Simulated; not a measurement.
Band structure of Na2S (P1, 3 atoms in the cell).

```
CELL_PARAMETERS angstrom
      0.00000     3.24916     3.24916
      3.24916     0.00000     3.24916
      3.24916     3.24916     0.00000
ATOMIC_POSITIONS crystal
  Na 0.25300 0.27061 0.22833
  Na 0.72679 0.75743 0.76639
  S  0.02021 0.97196 0.00528
```

Method: LDA (PW92), PAW files made with PBE (plane waves).

Settings: basis.ecutwfc = 30.9 Ry; kpoints.mp_grid.grid = 6 6 6; hamiltonian.xc = lda; hamiltonian.pseudopotentials = {kind: paw} (the program's default PAW files); scf.occupations.method = fixed; kpoints.band_path.npoints = 8.

The starting cell comes from a database of computed structures (which also holds hypothetical and non-ambient phases and stackings), without a prior relaxation at this level. Its atoms were displaced at random from the sites of space group no. 225.

**Question.** Predict the gap along the standard path and the places of the band edges.

**Answer.** The gap along the path is 2.24 eV, direct at Γ to within 0.01 eV.

Levels in eV from the top of the valence band on the path, bands 9 to 15:
```json
[
 {"point": "Γ", "9": "-10.20", "10": "-0.11", "11": "-0.07", "12": "0.00", "13": "2.24", "14": "7.51", "15": "7.53"},
 {"point": "X", "9": "-9.85", "10": "-1.61", "11": "-0.55", "12": "-0.53", "13": "3.60", "14": "5.76", "15": "8.27"},
 {"point": "W", "9": "-9.85", "10": "-1.16", "11": "-1.12", "12": "-0.67", "13": "4.59", "14": "6.96", "15": "7.01"},
 {"point": "K", "9": "-9.86", "10": "-1.37", "11": "-1.01", "12": "-0.46", "13": "4.31", "14": "6.22", "15": "7.64"},
 {"point": "L", "9": "-9.93", "10": "-1.80", "11": "-0.23", "12": "-0.16", "13": "4.54", "14": "6.28", "15": "6.90"},
 {"point": "U", "9": "-9.86", "10": "-1.36", "11": "-1.06", "12": "-0.42", "13": "4.31", "14": "6.20", "15": "7.67"}
]
```

Keys are those of the program.
